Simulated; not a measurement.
Base system: Pd in the fcc (Cu type) structure (space group Fm-3m, No. 225; relaxed with 0.1 eV smearing).

```xyz
1
Lattice="0.0000 1.9727 1.9727 1.9727 0.0000 1.9727 1.9727 1.9727 0.0000" Properties=species:S:1:pos:R:3 pbc="T T T"
Pd     0.0000     0.0000     0.0000
```

Cartesian axes are those of the cell as printed.

All numbers come from PBE, spin-orbit coupling left out.

It is then changed as follows: uniaxial stress, 8 GPa compression along z, with the cell and atoms free to relax against it.

**Question.** What does the calculation give for the strain response and energy relative to the base after the change?

**Answer.** The strain response (xx, yy, zz) comes out as (+20.72, +20.72, −31.39) %; the energy grows by 68 meV/atom.

Stability under load was not tested beyond the relaxation. The final runs are not spin-polarised. Under uniaxial stress, 8 GPa compression along z the cell changed shape so far that it is another structure.
